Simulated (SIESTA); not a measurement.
# A self-consistent single point of CuI (F-43m, 2 atoms in the cell) with SIESTA

Level of theory: GGA PBE, numerical atomic orbitals DZP, PseudoDojo PBE standard norm-conserving potentials (rewritten from UPF to PSML) run with SIESTA.

The input file:

```
# files in the folder: Cu.psml I.psml (PseudoDojo PBE standard)
SystemName  CuI
SystemLabel siesta

NumberOfAtoms                2
NumberOfSpecies              2
%block ChemicalSpeciesLabel
  1 29 Cu
  2 53 I
%endblock ChemicalSpeciesLabel
LatticeConstant              1.0 Ang
%block LatticeVectors
     0.000000000    3.025000000    3.025000000
     3.025000000    0.000000000    3.025000000
     3.025000000    3.025000000    0.000000000
%endblock LatticeVectors
AtomicCoordinatesFormat      Bohr
%block AtomicCoordinatesAndAtomicSpecies
     0.000000000    0.000000000    0.000000000  1
     2.858210763    2.858210763    2.858210763  2
%endblock AtomicCoordinatesAndAtomicSpecies

XC.functional                GGA
XC.authors                   PBE
PAO.BasisSize                DZP
PAO.EnergyShift              0.005 Ry
MeshCutoff                   350 Ry
%block kgrid.MonkhorstPack
    5   0   0  0.0
    0   5   0  0.0
    0   0   5  0.0
%endblock kgrid.MonkhorstPack
OccupationFunction           FD
ElectronicTemperature        10.0 meV

MaxSCFIterations             150
SCF.Mixer.Method             Broyden
SCF.Mixer.Weight             0.25
SCF.Mixer.History            6
SCF.DM.Tolerance             1.0E-05
Diag.ParallelOverK           true
WriteForces                  true
```

The program printed (abridged):

```
reinit: Reading from file input.fdf

reinit: System Name: CuI
reinit: System Label: siesta

coor:   Atomic-coordinates input format  =     Cartesian coordinates
coor:                                            (in Bohr units)

siesta: Atomic coordinates (Bohr) and species
siesta:      0.00000   0.00000   0.00000  1        1
siesta:      2.85821   2.85821   2.85821  2        2

siesta: System type = bulk

initatomlists: Number of atoms, orbitals, and projectors:      2    32    50

siesta: ******************** Simulation parameters ****************************
redata: Spin configuration                          = none
redata: Time-Reversal Symmetry                      = T
redata: Number of Atomic Species                    =        2
redata: Mesh Cutoff                                 =   350.0000 Ry
redata: Net charge of the system                    =     0.0000 |e|
redata: Min. number of SCF Iter                     =        0
redata: Max. number of SCF Iter                     =      150
redata: SCF convergence failure will abort job
redata: SCF mix quantity                            = Hamiltonian
redata: Mix DM or H after convergence               =   F
redata: Recompute H after scf cycle                 =   F
redata: Mix DM in first SCF step                    =   T
redata: No kicks to SCF
redata: DM Mixing Weight for Kicks                  =     0.5000
redata: Require Harris convergence for SCF          =   F
redata: Harris energy tolerance for SCF             =     0.000100 eV
redata: Require DM convergence for SCF              =   T
redata: DM tolerance for SCF                        =     0.000010
redata: Require EDM convergence for SCF             =   F
redata: EDM tolerance for SCF                       =     0.001000 eV
redata: Require H convergence for SCF               =   T
redata: Hamiltonian tolerance for SCF               =     0.001000 eV
redata: Require (free) Energy convergence for SCF   =   F
redata: (free) Energy tolerance for SCF             =     0.000100 eV
redata: Using DFT-D3 dispersion                     =   F
redata: Using Saved Data (generic)                  =   F
redata: Method of Calculation                       = Diagonalization
redata: Electronic Temperature                      =   116.0452 K
redata: Number of TDED substeps                     =        3
redata: Dynamics option                             = Single-point calculation
redata: Save all siesta data in one NC              =   F
redata: ***********************************************************************

%block SCF.Mixers
  Broyden
%endblock SCF.Mixers

%block SCF.Mixer.Broyden
  # Mixing method
  method broyden

  # Mixing options
  weight 0.2500
  weight.linear 0.2500
  weight.prime 0.2500
  history 6
%endblock SCF.Mixer.Broyden

DM_history_depth set to one: no extrapolation allowed by default for geometry relaxation
Size of DM history Fstack: 1
Total number of electrons:    26.000000
Total ionic charge:    26.000000

* ProcessorY, Blocksize:    1  33

* Orbital distribution balance (max,min):    32    32

 Kpoints in:           75 . Kpoints trimmed:           63

siesta: k-grid: Number of k-points = 63
siesta: k-points from Monkhorst-Pack grid
siesta: k-cutoff (effective) =    10.695 Ang
siesta: k-point supercell and displacements
siesta: k-grid:     5     0     0      0.000
siesta: k-grid:     0     5     0      0.000
siesta: k-grid:     0     0     5      0.000

diag: Algorithm                                     = D&C
diag: Parallel over k                               =   F
diag: Use parallel 2D distribution                  =   F
diag: Parallel block-size                           = 33
diag: Parallel distribution                         =     1 x     1
diag: Used triangular part                          = Lower
diag: Absolute tolerance                            =  0.100E-15
diag: Orthogonalization factor                      =  0.100E-05
diag: Memory factor                                 =  1.0000

superc: Internal auxiliary supercell:     5 x     5 x     5  =     125
superc: Number of atoms, orbitals, and projectors:    250   4000   6250

                        Single-point calculation

superc: Internal auxiliary supercell:     5 x     5 x     5  =     125
superc: Number of atoms, orbitals, and projectors:    250   4000   6250

outcell: Unit cell vectors (Ang):
        0.000000    3.025000    3.025000
        3.025000    0.000000    3.025000
        3.025000    3.025000    0.000000

outcell: Cell vector modules (Ang)   :    4.277996    4.277996    4.277996
outcell: Cell angles (23,13,12) (deg):     60.0000     60.0000     60.0000
outcell: Cell volume (Ang**3)        :     55.3613
new_DM -- step:     1
Initializing Density Matrix...

Attempting to read DM from file... Failed...
DM filled with atomic data:

InitMesh: MESH = 40 x 40 x 40 = 64000
InitMesh: Mesh cutoff (required, used) =   350.000   362.437 Ry

stepf: Fermi-Dirac step function

        iscf     Eharris(eV)        E_KS(eV)     FreeEng(eV)     dDmax    Ef(eV) dHmax(eV)
   scf:    1    -5415.430453    -5480.105593    -5480.107527  1.060960  0.423637 40.466089
   scf:    2    -5504.592423    -5509.371455    -5509.371455  1.472579 -2.952981  9.162612
   scf:    3    -5511.098637    -5510.359421    -5510.359421  0.194393 -2.321476  3.924597
   scf:    4    -5510.582140    -5510.595059    -5510.595059  0.171018 -1.829355  0.950629
   scf:    5    -5510.594218    -5510.594643    -5510.594643  0.003673 -1.866089  0.918545
   scf:    6    -5510.611469    -5510.605774    -5510.605774  0.025457 -1.969234  0.168351
   [... 6 lines left out ...]
   scf:   13    -5510.606144    -5510.606144    -5510.606144  0.000034 -1.996922  0.000314
   scf:   14    -5510.606144    -5510.606144    -5510.606144  0.000025 -1.996985  0.000243
   scf:   15    -5510.606144    -5510.606144    -5510.606144  0.000020 -1.997036  0.000183
   scf:   16    -5510.606144    -5510.606144    -5510.606144  0.000014 -1.997077  0.000140
   scf:   17    -5510.606144    -5510.606144    -5510.606144  0.000010 -1.997109  0.000106

SCF Convergence by DM+H criterion
max |DM_out - DM_in|         :     0.0000098778
max |H_out - H_in|      (eV) :     0.0001063462
SCF cycle converged after 17 iterations

Using DM_out to compute the final energy and forces

siesta: E_KS(eV) =            -5510.6061

siesta: E_KS - E_eggbox =     -5510.6061

siesta: Atomic forces (eV/Ang):
     1   -0.000093   -0.000093   -0.000093
     2    0.000104    0.000104    0.000104
   Tot    0.000011    0.000011    0.000011
   Max    0.000104
   Res    0.000098    sqrt( Sum f_i^2 / 3N )
   Max    0.000104    constrained

Stress tensor Voigt[x,y,z,yz,xz,xy] (kbar):      -18.17      -18.17      -18.17       -0.23       -0.23       -0.23
(Free)E + p*V (eV/cell)    -5509.9784
Target enthalpy (eV/cell)    -5510.6061

siesta: Program's energy decomposition (eV):
siesta: Ebs     =      -795.353522
siesta: Eions   =      6883.499756
siesta: Ena     =       482.088836
siesta: Ekin    =      2468.559024
siesta: Enl     =      -862.707410
siesta: Eso     =         0.000000
siesta: Edftu   =         0.000000
siesta: DEna    =        28.278352
siesta: DUscf   =         1.217401
siesta: DUext   =         0.000000
siesta: Ex      =      -702.090959
siesta: Ec      =       -42.451632
siesta: Exc     =      -744.542590
siesta: Eharris =     -5510.606144
siesta: Etot    =     -5510.606144
siesta: FreeEng =     -5510.606144

siesta: Stress tensor (static) (eV/Ang**3):
siesta:    -0.011339   -0.000143   -0.000143
siesta:    -0.000143   -0.011339   -0.000143
siesta:    -0.000143   -0.000143   -0.011339

siesta: Cell volume =         55.361281 Ang**3

siesta: Pressure (static):
siesta:                Solid            Molecule  Units
siesta:           0.00012349          0.00012346  Ry/Bohr**3
siesta:           0.01133860          0.01133591  eV/Ang**3
siesta:          18.16643564         18.16213502  kBar
```

The run converged in 17 iterations.

The starting cell has typed, rounded lattice constants, without a prior relaxation at this level. Values carry the incompleteness of an atom-centred basis.
